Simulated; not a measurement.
## A computed series for Ti: response to strain

Start from Ti in the hcp (Mg type) structure (space group P6_3/mmc, No. 194; a = 2.9398 Å, c = 4.6540 Å; relaxed with 0.1 eV smearing). Axes: x lies along a and z along c of the hexagonal cell.

Strains are applied to the cell and any free atomic positions relax.

Levels (PAW): PBE (420 eV, spin-orbit coupling left out); r2SCAN (500 eV, no SOC).

The base cell above is that of PBE; each level relaxes its own structures.

Notes on the quantities. pressure: mean of the normal stresses, compression positive.

```csv
case,"pressure, PBE","pressure, r2SCAN"
isotropic strain −4.10 %,17.4 GPa,18.1 GPa
uniaxial strain ε_xx = −0.26 %,0.3 GPa,0.3 GPa
uniaxial strain ε_yy = −2.28 %,2.6 GPa,[?]
"strain tensor (xx, yy, zz, yz, xz, xy) = (+0.99, −1.00, −1.37, −0.10, −1.27, −0.22) %",1.6 GPa,1.7 GPa
"strain tensor (xx, yy, zz, yz, xz, xy) = (−0.68, −0.51, +2.11, −0.57, −0.20, −1.15) %",-1.0 GPa,[?]
```

**Question.** What belongs in the blanks?

**Answer.** 
- uniaxial strain ε_yy = −2.28 %, pressure, r2SCAN: 2.8 GPa
- strain tensor (xx, yy, zz, yz, xz, xy) = (−0.68, −0.51, +2.11, −0.57, −0.20, −1.15) %, pressure, r2SCAN: -1.0 GPa

The two levels differ by at most about 0.7 GPa. They put the cases in the same order.

No phonon test of stability was made. The final runs are not spin-polarised.
